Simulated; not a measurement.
Take AlNi$_{3}$ in the Cu3Au type structure (space group Pm-3m, No. 221; a = 3.5668 Å; weakly magnetic (sensitive to the mesh)) as the base.

(Cell as relaxed with PBE.)

Levels (PAW): PBE (420 eV, without spin-orbit coupling); r2SCAN (500 eV, spin-orbit coupling left out).

Each level relaxes its own structure.

| base | PBE | r2SCAN |
|---|---|---|
| volume per atom | 11.34 Å³ | 10.96 Å³ |
| lattice parameter a | 3.567 Å | 3.526 Å |
| band gap | zero | zero |
| largest site moment | 0.27 μB | 0.36 μB |

One thing is altered: the moments start antiparallel in the pattern ↑↓↑↓↓↑ in a 8-atom cell (cell doubled with q = (0, 0, 1/2) in the reciprocal basis of the base), and the cell is relaxed again. The moments are lost at both levels, so the values below are for the non-magnetic state, against the ferromagnetic base.

```json
[
 {"quantity": "volume per atom", "PBE": "11.33 Å³", "r2SCAN": "(withheld)"},
 {"quantity": "energy relative to the base (σ→0)", "PBE": "+0.01 eV/atom", "r2SCAN": "(withheld)"}
]
```

Predict the r2SCAN column.


- volume per atom, r2SCAN: 10.93 Å³
- energy relative to the base (σ→0), r2SCAN: +0.02 eV/atom

PBE's volume per atom lies 0.40 Å³ above r2SCAN's (3.7 %); PBE's energy relative to the base lies 0.01 eV/atom below r2SCAN's. Neither level is exact; r2SCAN is the comparison here, not a measurement.

The magnetic state is the one reached from the starting moments; the real material's order can differ, and small cells can't hold many antiferromagnetic ones. No phonon test of stability was made. Seeded moments were not kept for ↑↓↑↓↓↑ start, q = (0, 0, 1/2), 8 atoms. Spin-polarised in the final run: PBE base and r2SCAN base; the other runs are not.
